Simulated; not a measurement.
## MgSe: transverse stress against strain

MgSe (rock salt, Fm-3m, 19.588 Å³/atom at rest, cube axes along x, y and z) under a strain ε along a cube axis (axis z), the other axes held. LDA in a plane-wave DFT program (PAW, default set), 420 eV, 11×11×11 Γ-centred mesh, Fermi-Dirac smearing 0.05 eV; ions are relaxed within the symmetry of each cell. Stress is positive for a compressed cell.

Here s stands for strain and y for stress xx.

| strain (%) | stress xx (GPa) |
|---|---|
| -3.00 | ? |
| -1.50 | 0.56 |
| -1.00 | 0.37 |
| -0.50 | 0.18 |
| 0.00 | 0.00 |
| 0.50 | -0.18 |
| 1.00 | -0.35 |
| 1.50 | -0.52 |

Fit y of the 7 rows that show it with a straight line. Means: s 0, y 0.009. About the means, the sum of products is -2.5200 and the sum of squares of s is 7.0000; the slope is their ratio. Least squares gives y = 0.009 - 0.3600·s. Residuals (row less fit): 0.011, 0.001, -0.009, -0.009, -0.009, 0.001, 0.011; standard error 0.010 (degrees of freedom: 5). The slope gives the elastic constant C12 = 36 ± 0.4 GPa.

### Question
Estimate the missing y (s = -3.00); what did the run itself give?

### Answer
y = 0.009 - 0.3600 × (-3.0) = 1.089 GPa. The calculation gives 1.16 GPa, 0.071 GPa above the prediction (4.2 % of the range of y in the table). The row lies outside the fitted rows, so this is an extrapolation. From the scatter of the fitted rows alone, a prediction at this place has a standard error of 0.015 GPa, so the miss is 4.7 times that.

One order more, fitted to all 13 runs of the series, follows each within 0.01, so the miss is the next term of a smooth law. Rows are the converged runs of the series near zero and its far end; series whose fitted rows scatter by over a few per cent of the range, as at a crossing or softening among them, aren't shown in this form. Most that stay on the fit to the last digits aren't either.
